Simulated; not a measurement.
An input (plane-wave PAW DFT at the PBE level (420 eV), without spin-orbit coupling):

Input:
```yaml
crystal:
  lattice:
    - [3.0950179441, 0, 0]
    - [-1.5475089721, 2.6803641648, 0]
    - [0, 0, 15.3490677711]
  atoms:
    - { symbol: Si, position: [0, 0, 0.9998236023] }
    - { symbol: Si, position: [0, 0, 0.4998236023] }
    - { symbol: Si, position: [0.6666666667, 0.3333333333, 0.8330934055] }
    - { symbol: Si, position: [0.3333333333, 0.6666666667, 0.3330934055] }
    - { symbol: Si, position: [0.6666666667, 0.3333333333, 0.1666018905] }
    - { symbol: Si, position: [0.3333333333, 0.6666666667, 0.6666018905] }
    - { symbol: C, position: [0, 0, 0.8744700036] }
    - { symbol: C, position: [0, 0, 0.3744700036] }
    - { symbol: C, position: [0.6666666667, 0.3333333333, 0.7080983481] }
    - { symbol: C, position: [0.3333333333, 0.6666666667, 0.2080983481] }
    - { symbol: C, position: [0.6666666667, 0.3333333333, 0.04161275] }
    - { symbol: C, position: [0.3333333333, 0.6666666667, 0.54161275] }
basis: { ecutwfc: 420, ecutrho_ratio: 4, xc_grid: 2, fft_grid_basis: typed }
kpoints: { mp_grid: { grid: [10, 10, 2] } }
hamiltonian:
  xc: pbe
  dispersion: none
  pseudopotentials: { kind: paw }
scf: { occupations: { method: fermi_dirac, width: 0.05 }, convergence: { dr2_threshold: 0.0000000012 } }
relax: { f_tol: 0.005, max_steps: 50 }
output: { forces: true, stress: true }
checkpoint: { write: state.ck, write_every: 1000 }
```

Question: Which set-up lines will the program print for symmetry, k-points, plane waves at Γ and bands?

Answer: Space group P63mc (ITA 186) with 12 operations, k-points 28 of 200, 2475 plane waves at Γ, 36 bands.

Question: And the final pressure?

Answer: -2.19 GPa (compression positive).

Relaxations keep the symmetry of their start, so a distortion to a lower symmetry or another phase is not found.
